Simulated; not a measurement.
**PBE against r2SCAN: CaF2, isotropic strain −5.95 %**

The parent structure is CaF₂ in the fluorite structure (space group Fm-3m, No. 225; a = 5.5110 Å).

(Cell as relaxed with PBE.)

Levels (PAW): PBE (420 eV, no SOC); r2SCAN (500 eV, scalar-relativistic without spin-orbit coupling).

Each level relaxes its own structure.

```json
[
 {"base": "volume per atom", "PBE": "13.95 Å³", "r2SCAN": "13.41 Å³"},
 {"base": "lattice parameter a", "PBE": "5.511 Å", "r2SCAN": "5.439 Å"},
 {"base": "band gap", "PBE": "7.14 eV", "r2SCAN": "8.03 eV"}
]
```

Modification: an isotropic linear strain of −5.95 %; the atoms relax in the strained cell.

| quantity | PBE | r2SCAN |
|---|---|---|
| energy relative to the base (free energy F) | +133 meV/atom | +148 meV/atom |
| band gap | 8.30 eV | 9.22 eV |
| gap character | indirect, X → Γ | indirect, X → Γ |
| smallest direct gap | 8.56 eV | 9.29 eV |
| shift of the gap caused by the change | +1.15 eV | +1.19 eV |

PBE's energy relative to the base lies 15 meV/atom below r2SCAN's; PBE's band gap lies 0.92 eV below r2SCAN's; PBE's smallest direct gap lies 0.737 eV below r2SCAN's; PBE's shift of the gap caused by the change lies 0.033 eV below r2SCAN's; the two agree on the gap character. Neither level is exact; r2SCAN is the comparison here, not a measurement.

No phonon test of stability was made.
